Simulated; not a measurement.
A stack in vacuum: Hf-slab (1×1) on GaN-ML (1×1), started at antiparallel, shifted by (2/3,1/3) (facing Hf atop Ga, held by symmetry; GaN-ML a predicted or substrate-bound sheet, here free; layers strained to one cell); the local minimum reached from a spacing of 3.1 Å, and another start can end elsewhere.

Calculation: PBE+D3(BJ) (plane waves to 420 eV, PAW). No spin–orbit coupling. Its k-point mesh 15×15×1, Fermi–Dirac width 0.05 eV. A dipole correction is on.

Predict its spacing, binding and band alignment.


- gap between facing atomic planes = 3.56 Å
- step of the vacuum level across the stack (top less bottom) = +0.32 eV
- in-plane strain of Hf-slab against the same thin slab relaxed alone = +1.8 %
- interaction energy of the frozen layers = -29.1 meV/Å²
- interaction energy without the D3 term at this geometry = -3.7 meV/Å²
- work functions of the lower and upper faces = 4.04 and 4.36 eV
- electron and hole barriers of GaN-ML, by shifting the isolated sheet's edges rigidly with the potential inside it = 0.63 and 1.54 eV
- work function of the free Hf-slab face = 4.34 eV
- electron barrier by the Schottky–Mott rule, from the layers frozen as in the stack = 1.41 eV
